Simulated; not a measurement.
The reference is SnS$_{2}$ in the CdI2 type structure (space group P-3m1, No. 164; a = 3.661 Å, c = 5.964 Å; layered, stacked along the Cartesian z axis). Axes: x lies along a and z along c of the hexagonal cell.

The values are results of DFT with r2SCAN+rVV10, PAW potentials and a 500 eV plane-wave cutoff, no spin-orbit coupling, not measurements.

Modification: an isotropic linear strain of −1.71 %; the atoms relax in the strained cell.

Problem. Predict the stress tensor and what it implies for the stiffness.

Solution. Stress of the strained cell less that of the base (GPa, compression positive):
```
   3.49    0.00    0.00
   0.00    3.49    0.00
   0.00    0.00    1.11
```

Then B = −ΔP/(ΔV/V₀) with ΔV/V₀ = -0.0504 gives secant stiffness values (nonlinear terms included at this strain): B (at held cell shape, above the free-shape value) ≈ 54 GPa.

As a check, the harmonic strain energy −½ V₀ Δσ:ε is 10.0 meV/atom; the computed energy rise is 9.3 meV/atom.

No phonon test of stability was made.
